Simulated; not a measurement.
Checking a run of the unnamed code on the (001) slab of Be (cut from a parent of space group no. 194; 4 atoms in the cell). The aim is a self-consistent single point with DFT, PBE, plane waves, PAW files.

Cell that was meant: a = 2.2648 Å, b = 2.2648 Å, c = 21.3611 Å, α = 90.00°, β = 90.00°, γ = 120.00°.

Part of the input:

Unnamed-code input:
```yaml
    - { symbol: Be, position_ang: [0.022726, 1.293795, 13.383391] }
    - { symbol: Be, position_ang: [1.149714, 0.688960, 11.572568] }
basis:
  ecutwfc: 30
kpoints:
  mp_grid: { grid: [22, 22, 1] }
hamiltonian:
```

The program printed (abridged):

```
   [... lines left out ...]
Bands: 8, of which v1, the nominal top of the filled ones, is band 4 counted from 1 (3 counted from 0)
Symmetry: 1 space group operations
Space group: P1 (ITA 1), of the structure as read, at distance tolerance 4.6e-5 Å
k-points: 244 of 484 (time reversal used)
Initial density: superposition of atomic densities (neutral atoms: chi_scale 0, normalization atom)
Initial wavefunctions: pseudopotential atomic-orbital guess
Eigensolver: davidson
Functional: x = pbe(κ = 0.804, μ = 0.2195149727645171), c = pbe(β = 0.06672455060314922)
SCF iter   1: F=—  HF=-359.857925 eV  |F-HF|=—  |Δ(HF+E_count)|=         —  Δρ=2.43e-2  dr2=3.25e0  ethr=3.10e-3  ⟨swp⟩=8.0  Hψ=19718  notcnv=0
all-band conjugate gradients solve this SCF's bands
preconditioner: auto → LDOS
SCF iter   2: F=—  HF=-359.445872 eV  |F-HF|=—  |Δ(HF+E_count)|=   4.12e-1  S|Δr|=    0.00e0  Δρ=4.70e-3  dr2=1.20e-1  ethr=3.10e-3  ⟨swp⟩=2.6  Hψ=5232  notcnv=0  defer=4
   [... lines left out ...]
SCF iter   8: F=—  HF=-359.240661 eV  |F-HF|=—  |Δ(HF+E_count)|=   7.45e-6  S|Δr|=    0.00e0  Δρ=7.07e-5  dr2=6.06e-5  ethr=8.44e-7  ⟨swp⟩=1.0  Hψ=1980  notcnv=0  defer=4
SCF iter   9: F=—  HF=-359.240655 eV  |F-HF|=—  |Δ(HF+E_count)|=   6.54e-6  S|Δr|=    0.00e0  Δρ=1.98e-5  dr2=4.85e-6  ethr=7.58e-7  ⟨swp⟩=1.1  Hψ=1997  notcnv=0  defer=4
SCF iter  10: F=-359.240655 eV  HF=-359.240655 eV  |F-HF|=2.88e-8  |Δ(HF+E_count)|=   6.96e-8  S|Δr|=    0.00e0  Δρ=2.28e-6  dr2=4.03e-8  ethr=1.25e-9  ⟨swp⟩=7.0  Hψ=13127  notcnv=0
SCF 1 converged in 10 iterations: F = -359.240655 eV  dr2 = 4.03e-8
the forces of this run sum to 1.005e-1 eV/Å along one axis, over √4 times 1.000e-2 eV/Å (the walk's relax.f_tol, or that key's default on a run that moves no …
Stability not checked (fill_not_monotonic)
Free energy (F): -359.240655 eV
Internal energy: -359.240089 eV  (E = F + TS)
E sigma→0 (E₀):  -359.240466 eV
Entropy (-TS):   -0.000566 eV (-0.141 meV/atom)
Fermi energy:    -0.768245 eV
   [... lines left out ...]
  atom   4  Be    -0.10349789    -0.24070408    -0.58320200
--- Stress (GPa, compression-positive) ---
       16.350033       0.432576      -0.366065
        0.432576      15.374928      -0.131841
       -0.366065      -0.131841      16.233797
  P = ⅓ Tr σ = 15.9863 GPa (159.863 kbar)
  The stress holds the Pulay correction. Without it, at fixed plane waves, as pw.x and ABINIT print it: P = 5.8763 GPa
```

Problem. Is this run sound? If not, what is wrong?

Solution. The run is not sound. The fault is this: a cutoff meant in Ry typed as a bare number, read as eV. A bare number is read in the key's own unit, and eV, Ry (13.6 eV) and Ha (27.2 eV) lie far apart, so the setting ends up far from the one that was meant. To fix it, convert the value to the unit that the key expects. The run converged in 10 iterations without an error; against the sound input the free energy goes up by 2.70 eV/atom and the largest force goes from 0.562 to 2.977 eV/Å.

The sound input it was made from differs as follows (other fixes are possible):
```diff
-  ecutwfc: 30
+  ecutwfc: 420.0
```

With that input, the run converged in 9 iterations: free energy E − TS (on the zero of these files) -370.0313 eV; Fermi level (on the code's own zero) -0.99 eV; pressure averaged over the cell with its vacuum -1.25 GPa; largest force (vector length) 0.562 eV/Å (DFT, PBE, plane waves, PAW files).

On the sound input: the starting cell comes from a database of computed structures (which also holds hypothetical and non-ambient phases and stackings), without a prior relaxation at this level. The slab is cut from that crystal, and its faces are unrelaxed. Its atoms were displaced at random.
